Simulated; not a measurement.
Step by step: energy of the free BP(0001) layer (cell A) over BP (P6₃/mmc)

We look at the energy of the free BP(0001) layer (cell A) over BP (P6₃/mmc). Reaction: BP (P6₃/mmc) → cell A. A negative value means that the right-hand side lies lower. The value is per atom of the right-hand side.

A: a layer of BP (P6₃/mmc), 2 atoms, hexagonal cell of 3.20 Å (8.9 Å²), symmetry P-6m2, 0.0 Å thick under 16 Å of vacuum, in-plane vectors held at the crystal's; planes from bottom to top: BP, all atoms in one plane; all atoms within 0.5 Å of the crystal's sites, so no reconstruction; the host is a structure built by hand that this text hasn't matched to a measured one; spin state with PBE: run without spin.

Setting: static, neutral cells (PAW) whose structures rest at the PBE+D3(BJ) level. The program runs with its default PAW set. Other levels take these structures. The lattices are those relaxed with PBE+D3(BJ), so at other levels the solids can be strained, which adds to the spread.

Total energies of the cells in eV, at zero smearing width. They compare only within one column; the weights balance every element.

| cell | atoms | weight | PBE+D3(BJ) | PBEsol |
|---|---|---|---|---|
| A: BP(0001) layer | 2 | +1 | -911.94043 | -892.62268 |
| BP (P6₃/mmc) | 4 | −1/2 | -1824.16182 | -1785.24429 |

PBE+D3(BJ): (-911.94043) − 1/2 × (-1824.16182) = 0.140 eV; dividing by 2 atoms gives 70 meV/atom.

PBEsol: (-892.62268) − 1/2 × (-1785.24429) = -0.001 eV; dividing by 2 atoms gives 0 meV/atom.
